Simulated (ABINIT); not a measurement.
# Several settings converged on Sn (R-3m, 2 atoms in the cell)

```yaml
crystal:
  lattice:
    - [0.00000, 3.25423, 3.25423]
    - [3.25423, 0.00000, 3.25423]
    - [3.25423, 3.25423, 0.00000]
  atoms:
    - { symbol: Sn, position: [0.00443, 0.00443, 0.00443] }
    - { symbol: Sn, position: [0.25000, 0.25000, 0.25000] }
```

Base method: PBE, norm-conserving pseudopotentials (PseudoDojo nc-sr-05 PBE standard) (plane waves; ABINIT).

Base settings: pseudos = [Sn.upf]; ecut = 36 Ha; occopt = 3; tsmear = 0.02 eV; ngkpt = 3 3 3; nshiftk = 1; shiftk = 0 0 0; potentials = PseudoDojo nc-sr-05 PBE standard; nband = 19; kptopt = 2.

The count of work is k-points × plane waves × bands × iterations; it is no time. Core times come from one kind of shared machine, to one figure; runs under 30 s give none.

**The cutoff for other potential files**

Level: DFT, PBE, plane waves, PAW (JTH v2.0 PBE PAW).

In this ladder: pseudos = [Sn.GGA_PBE-JTH.xml]; potentials = JTH v2.0 PBE PAW; pawxcdev = 0. Moved along: pawecutdg.

The second cell is the first with its lattice scaled by 0.98.

The mesh stays at the base's, so the ladder's end is converged at best in this setting alone.

Only quantities that move along the ladder and can be compared are tabulated.

| ecut | free energy less the last step's (meV/atom) | energy of the compressed cell less the first (meV/atom) | pressure (GPa) | largest difference of a force vector from the last step's (eV/Å) | count of work / last | core time / last (rough) |
|---|---|---|---|---|---|---|
| 9 Ha | 4169.16 | 169.09 | -105.71 | 0.013 | 0.100 | – |
| 11 Ha | 540.44 | 133.61 | -15.53 | 0.002 | 0.13 | – |
| 14 Ha | 88.24 | 80.83 | 4.72 | 0.002 | 0.19 | – |
| 17 Ha | 64.11 | 81.35 | 3.96 | 0.002 | 0.26 | 0.5 |
| 20 Ha | 36.64 | 81.23 | 4.58 | 0.002 | 0.33 | 0.4 |
| 30 Ha | 8.22 | 80.46 | 4.54 | 0.002 | 0.65 | 0.7 |
| 40 Ha | 0.00 | 80.78 | 4.53 | 0.000 | 1.0 | 1 |

Coarsest ecut that holds the forces within 0.005 eV/Å of the last step, with all finer ones: 11 Ha, at 0.13 of the last step's count of work; the step before is off by 0.013 eV/Å.

Coarsest ecut that holds the energy of the compressed cell less the first within 2 meV/atom of the last step, with all finer ones: 14 Ha, at 0.19 of the last step's count of work; the step before is off by 53 meV/atom.

Coarsest ecut that holds the pressure within 0.1 GPa of the last step, with all finer ones: 20 Ha, at 0.33 of the last step's count of work and about 0.4 of the last step's time; the step before is off by 0.57 GPa.

At the lowest cutoff the pressure lies 110 GPa under the last step's, the usual sign of Pulay stress in an incomplete plane-wave basis.

**The setting fft**

The mesh stays at the base's, so the ladder's end is converged at best in this setting alone.

Only quantities that move along the ladder and can be compared are tabulated.

```tsv
boxcutmin	free energy less the last step's (meV/atom)	pressure (GPa)	largest difference of a force vector from the last step's (eV/Å)	core time / last (rough)
1.2	-48.19	6.48	0.032	0.5
1.5	0.12	4.67	0.000	0.6
1.8	0.03	4.69	0.000	0.7
2.5	0.00	4.69	0.000	1
```

Coarsest boxcutmin that holds the forces within 0.01 eV/Å of the last step, with all finer ones: 1.5; the step before is off by 0.032 eV/Å.

Coarsest boxcutmin that holds the pressure within 0.05 GPa of the last step, with all finer ones: 1.5; the step before is off by 1.8 GPa.

Coarsest boxcutmin that holds the free energy within 1 meV/atom of the last step, with all finer ones: 1.5; the step before is off by 48 meV/atom.

On the base run: the starting cell has typed, rounded lattice constants, without a prior relaxation at this level. Its lattice was rescaled by up to half a per cent. One atom was moved a little off its site on purpose. In the base run, with a pressure of about 5 GPa the cell is away from its equilibrium volume at this level. Without a gap this mesh is coarse (it stands for a supercell whose shortest vector is 14 Å).
